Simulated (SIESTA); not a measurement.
A self-consistent single point of VI2 (P3m1, 3 atoms in the cell) with SIESTA.

Method of the run: SIESTA with GGA PBEsol, numerical atomic orbitals TZDP, PseudoDojo PBEsol standard norm-conserving potentials (rewritten from UPF to PSML).

The change in words: lattice scaled by 0.98; PAO.BasisSize: DZP → TZDP. Reference geometry:
```xyz
3
Lattice="4.1287 0.0000 0.0000 -2.0644 3.5756 0.0000 0.0000 0.0000 7.1406" Properties=species:S:1:pos:R:3 pbc="T T T"
V      0.0000     0.0000     0.0500
I      2.0644     1.1919     5.5471
I      0.0000     2.3837     1.5935
```
Moments meant for the start (each program seeds them in its own way; μB, in the order of the atoms V I I): 2.0 0.0 0.0.

Reference input (self-consistent single point, DFT, GGA PBEsol, numerical atomic orbitals DZP, PseudoDojo PBEsol standard norm-conserving potentials (rewritten from UPF to PSML)): XC.functional = GGA; XC.authors = PBEsol; potentials = PseudoDojo PBEsol standard; PAO.BasisSize = DZP; PAO.EnergyShift = 0.005 Ry; MeshCutoff = 350 Ry; kgrid.MonkhorstPack = 3 3 2; OccupationFunction = FD; ElectronicTemperature = 580.23 K; Spin = polarized; DM.InitSpin = [1 +2.00, 2 +0.00, 3 +0.00]; MaxSCFIterations = 150. This run's input differs from it in these lines:

```diff
@@ -12,5 +12,5 @@
 %block LatticeVectors
-     4.128719000    0.000000000    0.000000000
-    -2.064360000    3.575576000    0.000000000
-     0.000000000    0.000000000    7.140598000
+     4.046145000    0.000000000    0.000000000
+    -2.023073000    3.504064000    0.000000000
+     0.000000000    0.000000000    6.997786000
 %endblock LatticeVectors
@@ -18,5 +18,5 @@
 %block AtomicCoordinatesAndAtomicSpecies
-     0.000000000    0.000000000    0.049998467  1
-     2.064361398    1.191857475    5.547102150  2
-    -0.000002398    2.383718525    1.593495850  2
+     0.000000000    0.000000000    0.048998498  1
+     2.023074356    1.168020165    5.436160076  2
+    -0.000002356    2.336043835    1.561625924  2
 %endblock AtomicCoordinatesAndAtomicSpecies
@@ -25,3 +25,3 @@
 XC.authors                   PBEsol
-PAO.BasisSize                DZP
+PAO.BasisSize                TZDP
 PAO.EnergyShift              0.005 Ry
```

Output (repeated stretches shortened):

```
reinit: Reading from file input.fdf

reinit: System Name: VI2
reinit: System Label: vi2

NOTE on units for spin output:
{S} is the spin magnetic moment, in units of the Bohr magneton,
assuming a g-factor for the electron spin of exactly 2.
The spin magnetic moment is then numerically equal to the charge inbalance,
in units of electrons, between the spin-up and -down channels.

POLgen: Polarization orbital for state 5p
Split-norm parameter is too small, (degenerate 2nd zeta):   0.150000
stopping program

Stopping Program from Node:    0
Stopping Program from Node:    0
```

The program stopped before any SCF iteration, while it built the basis of iodine. TZDP asks for a second polarization orbital, which DZP doesn't, and the split norm of 0.15 was too small to make one for the 5p state. The orbitals are built for the free atom, so the lattice scaling plays no part in this.

The starting cell comes from a database of computed structures (which also holds hypothetical and non-ambient phases and stackings), without a prior relaxation at this level. Its lattice was rescaled by up to half a per cent. One atom was moved a little off its site on purpose. For this run, on top of that: lattice scaled by 0.98.
